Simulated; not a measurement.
## Hypothetical P6_422 GaN: carrier doping

Consider GaN (space group P6_422, No. 181; a = 3.1637 Å, c = 7.4394 Å; a hypothetical phase, not in the database extracts checked).

Carriers are added at fixed cell with a uniform background; the Fermi–Dirac width is that of 300 K.

Method: PBE (plane waves to 420 eV, PAW, no spin-orbit coupling).

Notes on the quantities. Fermi level from band edge: Fermi level relative to the doped band's edge (positive inside the band; to 0.05 eV).

```csv
hole density (10^21 cm⁻³),Fermi level from band edge (eV)
2,0.20
3,?
10,0.45
20,0.65
```

Q: Fit E_F = C n^s, fitted as a line in log–log form (a parabolic band gives s = 2/3) to the rows shown and predict the withheld row.

A: Least squares on the printed values gives C = 0.14 eV, s = 0.51 (largest residual 0.00 eV); this predicts 0.25 eV, and the run gives 0.25 eV, in agreement.

Charged cell with a jellium background: band edges are those of the host's band count, energies are not comparable with the neutral cell, and many-body gap narrowing is missing. No phonon test of stability was made. The base started in P3_121 and relaxed to P6_422 at this level.

The program is a quantum-chemistry and plane-wave code.
